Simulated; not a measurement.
The parent structure is CdSiP2 in the chalcopyrite structure (space group I-42d, No. 122; a = 5.644 Å, c = 10.500 Å). Axes: x, y, z lie along a, b, c of the conventional cell.

Now apply this change: uniaxial stress, 3 GPa compression along z; all other stress components relax to zero.

Levels (PAW): PBEsol (420 eV, no SOC); r2SCAN (500 eV, no spin-orbit coupling); HSE06 (420 eV, no SOC).

One geometry, relaxed with PBEsol, under each level:

```tsv
level	band gap	lowest conduction level above the VBM at special points	pressure
PBEsol	0.81 eV	Γ 0.81 eV; S₀ 1.57 eV; S 1.57 eV; X 1.59 eV	10.0 kbar
r2SCAN	[?]	[?]	[?]
HSE06	1.54 eV	Γ 1.54 eV; S₀ 2.35 eV; S 2.35 eV	–
```

Problem. Give the withheld r2SCAN results.

Solution. 
- r2SCAN, band gap: 1.15 eV
- r2SCAN, lowest conduction level above the VBM at special points: Γ 1.15 eV; S₀ 1.92 eV; S 1.92 eV; X 2.03 eV
- r2SCAN, pressure: 23.9 kbar

Single points use the geometry relaxed with PBEsol. Their cutoffs differ, which shifts pressures a little. Load acts through the strain it causes; cell and atoms are relaxed under it. Beyond what the load breaks, stability against distortions was not tested.
